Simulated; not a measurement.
Unnamed-code run on HfCd (P4mm, 4 atoms in the cell): self-consistent single point.

Computed with PBEsol, default PAW files made with PBE (plane waves; the unnamed code).

```
HfCd
1.0
    3.03202     0.00000     0.00000
    0.00000     3.03202     0.00000
    0.00000     0.00000     9.11665
Hf Cd
2 2
Direct
  0.00000   0.50000   0.88712
  0.50000   0.00000   0.11836
  0.00000   0.50000   0.37747
  0.50000   0.00000   0.62253
```

Reference input (self-consistent single point, DFT, PBEsol, plane waves, default PAW files made with PBE): basis.ecutwfc = 420 eV; kpoints.mp_grid.grid = 11 11 4; hamiltonian.xc = pbesol; hamiltonian.pseudopotentials = {kind: paw} (the program's default PAW files); scf.occupations.method = fermi_dirac; scf.occupations.width = 0.1 eV. This run's input differs from it in these lines:

Unnamed-code input:
```diff
@@ -13,3 +13,3 @@
 kpoints:
-  mp_grid: { grid: [11, 11, 4] }
+  mp_grid: { grid: [8, 8, 3] }
 hamiltonian:
@@ -18,3 +18,3 @@
 scf:
-  occupations: { method: fermi_dirac, width: 0.1 }
+  occupations: { method: fermi_dirac, width: 0.05 }
 output:
```

Output, abridged:

```
SCF iter   1: F=—  HF=-47564.603283 eV  |F-HF|=—  |Δ(HF+E_count)|=         —  Δρ=7.31e-3  dr2=4.84e-2  ethr=1.77e-3  ⟨swp⟩=5.6  Hψ=5191  notcnv=0  defer=34
all-band conjugate gradients solve this SCF's bands
preconditioner: auto → Kerker (q_TF=auto, 2.771 Å⁻¹)
SCF iter   2: F=—  HF=-47564.594197 eV  |F-HF|=—  |Δ(HF+E_count)|=   9.09e-3  Δρ=3.19e-3  dr2=1.01e-2  ethr=5.26e-5  ⟨swp⟩=2.0  Hψ=2529  notcnv=0  defer=61
   [... lines left out ...]
SCF iter   6: F=—  HF=-47564.592387 eV  |F-HF|=—  |Δ(HF+E_count)|=   2.18e-5  Δρ=4.49e-5  dr2=1.97e-6  ethr=2.51e-8  ⟨swp⟩=2.0  Hψ=2493  notcnv=0  defer=61
SCF iter   7: F=—  HF=-47564.592386 eV  |F-HF|=—  |Δ(HF+E_count)|=   3.17e-7  Δρ=8.68e-6  dr2=1.30e-7  ethr=2.14e-9  ⟨swp⟩=2.0  Hψ=2570  notcnv=0  defer=61
SCF iter   8: F=—  HF=-47564.592386 eV  |F-HF|=—  |Δ(HF+E_count)|=   2.80e-8  Δρ=6.41e-6  dr2=6.58e-8  ethr=1.09e-10  ⟨swp⟩=9.7  Hψ=7645  notcnv=0
SCF iter   9: F=-47564.592386 eV  HF=-47564.592386 eV  |F-HF|=9.53e-9  |Δ(HF+E_count)|=   5.11e-8  Δρ=2.05e-6  dr2=8.56e-9  ethr=7.15e-11  ⟨swp⟩=5.0  Hψ=5289  notcnv=0
SCF 1 converged in 9 iterations: F = -47564.592386 eV  dr2 = 8.56e-9
Free energy (F): -47564.592386 eV
Internal energy: -47564.568373 eV  (E = F + TS)
E sigma→0 (E₀):  -47564.580380 eV
Entropy (-TS):   -0.024013 eV (-6.003 meV/atom)
Fermi energy:    17.877727 eV
--- Forces (eV/Å), atoms counted from 1 ---
  atom   1  Hf    -0.00000000     0.00000000    -0.56436848
  atom   2  Hf     0.00000000     0.00000000     0.44265082
  atom   3  Cd    -0.00000000     0.00000000     0.05402077
  atom   4  Cd     0.00000000     0.00000000     0.06777584
--- Stress (GPa, compression-positive) ---
       -0.095013       0.000000       0.000000
        0.000000      -0.095013       0.000000
       -0.000000       0.000000      -1.303562
  P = ⅓ Tr σ = -0.4979 GPa (-4.979 kbar)
  The stress holds the Pulay correction. Without it, at fixed plane waves, as pw.x and ABINIT print it: P = -0.5396 GPa
```

The run converged in 9 iterations. Against the reference run the free energy goes up by 7.8 meV/atom, the pressure goes from -0.42 to -0.50 GPa, the zz stress (positive for compression) goes from -0.83 to -1.30 GPa and the largest force moves little (0.573 to 0.564 eV/Å).

The starting cell comes from a database of computed structures (which also holds hypothetical and non-ambient phases and stackings), without a prior relaxation at this level. Its lattice was rescaled by up to half a per cent. One atom was moved a little off its site on purpose. The unnamed code's pressure includes its estimate of the finite-basis (Pulay) stress.
